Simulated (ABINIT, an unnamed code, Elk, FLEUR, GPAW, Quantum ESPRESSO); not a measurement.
One structure in several programs: Be2C (Fm-3m, 3 atoms in the cell)

Self-consistent single point, at a second geometry (lattice scaled by 0.98). First geometry:

```xyz
3
Lattice="0.0000 2.1700 2.1700 2.1700 0.0000 2.1700 2.1700 2.1700 0.0000" Properties=species:S:1:pos:R:3 pbc="T T T"
Be     1.0850     1.0850     1.0850
Be     3.2550     3.2550     3.2550
C      0.0000     0.0000     0.0000
```

Shared settings, as the unnamed code writes them: kpoints.mp_grid.grid = 7 7 7; scf.occupations.method = fermi_dirac; scf.occupations.width = 0.05 eV. Potentials and cutoffs stand in the table.

```json
[
 {"code": "FLEUR", "model": "PBE, all-electron FLAPW (FLEUR), scalar-relativistic valence", "ΔF from the first geometry (meV/atom)": "14.5", "gap on the mesh (eV)": "1.459", "cutoff": "Kmax 3.6 1/bohr"},
 {"code": "Elk", "model": "PBE, all-electron FP-LAPW, Elk's shipped species files, APW+lo basis with extra local orbitals", "ΔF from the first geometry (meV/atom)": "12.2", "gap on the mesh (eV)": "1.436", "cutoff": "rgkmax 7.5"},
 {"code": "ABINIT", "model": "PBE, norm-conserving pseudopotentials (PseudoDojo nc-sr-05 PBE standard)", "ΔF from the first geometry (meV/atom)": "14.3", "gap on the mesh (eV)": "1.443", "cutoff": "44 Ha"},
 {"code": "GPAW", "model": "PBE, GPAW PAW datasets PBE (gpaw-data 1.0.1)", "ΔF from the first geometry (meV/atom)": "19.8", "gap on the mesh (eV)": "1.427", "cutoff": "950 eV"},
 {"code": "Quantum ESPRESSO", "model": "PBE, GBRV 1.5 ultrasoft (PBE) pseudopotentials", "ΔF from the first geometry (meV/atom)": "13.5", "gap on the mesh (eV)": "1.439", "cutoff": "40 Ry"},
 {"code": "unnamed code", "model": "PBE, default PAW files", "ΔF from the first geometry (meV/atom)": "11.8", "gap on the mesh (eV)": "1.434", "cutoff": "default"}
]
```

For Quantum ESPRESSO (by 0.7 GPa) the energy change implies a higher mean pressure, against the two pressures, than for the other programs: a sign of finite-basis (Pulay) stress.

Gaps are read on the mesh.

The spread over the programs that give each value: ΔF from the first geometry within 8.0 meV/atom; gap on the mesh within 0.032 eV.

FLEUR and Elk treat all electrons, but the usual bases taken here (sphere radii, linearisation, local orbitals, empty states) were not tested for convergence, so the values are no reference for the others. In the pressure, ABINIT (by 1.08) lies more than 1 GPa from the median of the plane-wave programs.

The starting cell has typed, rounded lattice constants, without a prior relaxation at this level. For this run, on top of that: lattice scaled by 0.98.

Left out of this page: CP2K and SIESTA (unsound by tests on forces, stress, charge or solver warnings).

Keys are those of the unnamed code.
